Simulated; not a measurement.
## Amorphous In9Ga9Zn9O36H2

The cell was made by melting and quenching with the CHGNet potential and then relaxed with DFT. O atoms were pushed apart under 1.9 Å during the dynamics, to hinder bonds among them. The hot cell started wider than the set density and was brought back towards it in steps. It is the lowest in DFT energy of 2 quenches. It is a model cell: composition and starting density were chosen by hand, and all elements were melted together. No dispersion term was used.

The numbers are results of PBE, scalar-relativistic without spin-orbit coupling (plane waves to 420 eV, PAW), not measurements. Geometry, pressure, stress and energy are those of the PBE run. Its sampling: a 2×2×2 Γ-centred mesh; Fermi-Dirac width 0.02 eV; no spin polarisation. The usual formal charges leave 2 electrons over, so the level spacing at the Fermi energy parts defect or band states and needn't be the band gap. The spare electrons fill defect levels or the bottom of the conduction band, and the levels at the Fermi energy are partly filled.

```yaml
number_of_atoms_in_the_cell: 65
Density (held, not predicted): 5.83 g/cm³
volume_per_atom: 12.39 Å³
Pressure on a 2×2×2 Γ-centred mesh: 4.28 GPa
Largest force and stress component on that mesh (the relaxation ran on the zone centre alone): 0.19 eV/Å and 6.0 GPa
Energy relative to spinel ZnGa2O4 + bixbyite In2O3 + wurtzite ZnO + H2 gas (lowest mix at this level among the phases computed, not always the ambient ones): 175 meV/atom
Level spacing at the Fermi energy on a 2×2×2 Γ-centred mesh (PBE): within the smearing (under twice its width)
```

Cut-offs for bonds: In-In 3.12 Å, In-Ga 2.90 Å, In-Zn 2.90 Å, In-O 2.86 Å, In-H 2.08 Å, Ga-Ga 2.68 Å, Ga-Zn 2.68 Å, Ga-O 2.32 Å, Ga-H 1.84 Å, Zn-Zn 2.68 Å, Zn-O 2.50 Å, Zn-H 1.84 Å, O-O 1.58 Å, O-H 1.16 Å, H-H 0.90 Å. Two cations that share two anions don't count as bonded, nor two that share one unless they lie closer than In-In 3.04 Å, In-Ga 2.82 Å, In-Zn 2.82 Å, Ga-Ga 2.61 Å, Ga-Zn 2.61 Å, Zn-Zn 2.61 Å.

Mean coordination of In by anions: 5.67 (3 with 5, 6 with 6)
Mean coordination of Ga by anions: 4.67 (4 with 4, 4 with 5, 1 with 6)
Mean coordination of Zn by anions: 4.22 (7 with 4, 2 with 5)
Mean coordination of O: 3.69 (11 with 3, 25 with 4)
Mean coordination of H: 1.00 (2 with 1)
Mean In-O bond: 2.230 Å (spread 0.144 Å, 51 counted)
Mean Ga-O bond: 1.938 Å (spread 0.088 Å, 42 counted)

Its density started from a set value of 5.83 g/cm³. The quench (nominally 530 K/ps over its main leg) was far faster than any real one, so the model tends to hold more defects than a real film. Values belong to this one cell and scatter from quench to quench. The volume was held where the preparation left it, at a PBE pressure of 4.3 GPa. Stress components on the final sampling reach 6.0 GPa. On a 2×2×2 Γ-centred mesh force components of up to 0.19 eV/Å stay, since the relaxation ran on the zone centre alone.
